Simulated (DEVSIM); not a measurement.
Device: W/Ta2O5/SiO2/p-Si capacitor, at 300 K.

| layer (left to right) | material | thickness (nm) | Na (cm⁻³) |
|---|---|---|---|
| 1 | Ta2O5 | 2.20 | - |
| 2 | SiO2 | 0.700 | - |
| 3 | Si | 2100 | 7.2e16 |

Metal gate on the left, work function 4.6 eV. Fixed charge at the semiconductor interface 0 cm⁻² (in units of +e); no interface traps.

The device is made up for the run: typed textbook-type constants, with dimensions and the other settings drawn at random. Values at 300 K; Nc and Nv go as T^1.5, mobilities as T to minus their exponent, the gap by Varshni's rule with the affinity fixed.

```csv
parameter,Ta2O5,SiO2,Si
gap (eV),4.4,9,1.124
affinity (eV),3.3,0.9,4.05
permittivity,24,3.9,11.7
Nc (cm⁻³),-,-,2.86e19
Nv (cm⁻³),-,-,3.1e19
Varshni α (eV/K),-,-,0.000473
Varshni β (K),-,-,636
```

Model (solved in DEVSIM): 1D Poisson equation in equilibrium, Boltzmann statistics, complete ionisation; no quantum confinement or tunnelling. Metal contacts follow the ideal Schottky-Mott rule: no Fermi-level pinning, no interface dipoles.

Base results: threshold voltage (band bending 2φF) (V) 0.44; minimum of the low-frequency capacitance (μF/cm²) 0.0934; flat-band voltage (V) -0.42.

Question: What follows from this one change: fixed charge 0 → -3.6e+12 cm^-2?

Answer: threshold voltage (band bending 2φF) 0.44 → 0.62 V; minimum of the low-frequency capacitance little changed (0.0926 μF/cm²); flat-band voltage -0.42 → -0.24 V.

Question: What follows from this one change: substrate doping 7.2e+16 → 3.6e+16 cm^-3?

Answer: threshold voltage (band bending 2φF) 0.44 → 0.41 V; minimum of the low-frequency capacitance 0.0934 → 0.0677 μF/cm²; flat-band voltage -0.42 → -0.40 V.

Question: What follows from this one change: temperature 300 → 400 K?

Answer: threshold voltage (band bending 2φF) 0.44 → 0.37 V; minimum of the low-frequency capacitance 0.0934 → 0.111 μF/cm²; flat-band voltage -0.42 → -0.32 V.
